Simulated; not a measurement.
The reference is CoPdO₂ (space group R-3m, No. 166; a = 2.8623 Å, c = 17.8530 Å (hexagonal axes); not spin-polarised; relaxed with 0.1 eV smearing). Axes: x lies along a and z along c of the hexagonal cell.

Calculations: PBE (PAW; 420 eV plane waves; scalar-relativistic without spin-orbit coupling).

Strains are applied to the cell and any free atomic positions relax; under biaxial strain the out-of-plane vector relaxes too.

One change was made to it. Results:

| quantity | base | after |
|---|---|---|
| energy relative to the base (free energy F) | 0 meV/atom | +11 meV/atom |
| pressure (mean of the normal stresses, compression positive) | 0.0 GPa | -6.7 GPa |

Name the change that was made.
A) biaxial strain +2.90 %, plane normal [001], relaxed out of plane
B) isotropic strain −0.46 %
C) tensor shear ε_yz = −0.58 %
D) strain tensor (xx, yy, zz, yz, xz, xy) = (+1.91, −0.26, +1.77, +0.47, −0.64, −0.07) %
E) tensor shear ε_yz = +1.38 %

D, strain tensor (xx, yy, zz, yz, xz, xy) = (+1.91, −0.26, +1.77, +0.47, −0.64, −0.07) %. For comparison, the energy relative to the base in the other runs: tensor shear ε_yz = +1.38 % gives +1.5 meV/atom; isotropic strain −0.46 % gives +1.3 meV/atom; biaxial strain +2.90 %, plane normal [001], relaxed out of plane gives +18 meV/atom; tensor shear ε_yz = −0.58 % gives +0.3 meV/atom.

Whether these cells are dynamically stable was not tested. Starting moments died away, wholly or in part, for the base; another magnetic solution may exist. No Hubbard U is applied and the magnetic state is the run's own (CoPdO2 not spin-polarised; CoPdO2 non-magnetic); small cells can't hold the antiferromagnetic order that many such compounds have, so gaps and moments can be off. The final runs are not spin-polarised. An odd electron count without spin: CoPdO2.
